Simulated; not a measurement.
**TaN, response to strain**

The parent structure is TaN in the rock salt structure (space group Fm-3m, No. 225; a = 4.418 Å; relaxed with 0.1 eV smearing). Axes: x, y, z lie along the cube axes.

Strains are applied to the cell and any free atomic positions relax; under biaxial strain the out-of-plane vector relaxes too.

The values are results of an electronic-structure code, PBE, PAW, cutoff 420 eV, no SOC, not measurements.

Notes on the quantities. pressure: mean of the normal stresses, compression positive; energy relative to the base: free energy F.

| case | pressure | energy relative to the base | space group | shortest interatomic distance |
|---|---|---|---|---|
| base | 0.0 GPa | 0 meV/atom | Fm-3m (No. 225) | 2.209 Å |
| biaxial strain +0.83 %, plane normal [001], relaxed out of plane | -4.1 GPa | +3.5 meV/atom | I4/mmm (No. 139) | 2.202 Å |
| isotropic strain −0.74 % | 7.7 GPa | +5.6 meV/atom | Fm-3m (No. 225) | 2.192 Å |
| isotropic strain +2.24 % | (withheld) | (withheld) | Fm-3m (No. 225) | 2.258 Å |
| tensor shear ε_xz = −0.70 % | 0.0 GPa | +0.4 meV/atom | Immm (No. 71) | 2.209 Å |

Question: Some entries are withheld; estimate them.

Answer: 
- isotropic strain +2.24 %, pressure: -18.8 GPa
- isotropic strain +2.24 %, energy relative to the base: +46 meV/atom

No phonon test of stability was made. The final runs are not spin-polarised. This is not the structure that TaN has at room temperature and ambient pressure.
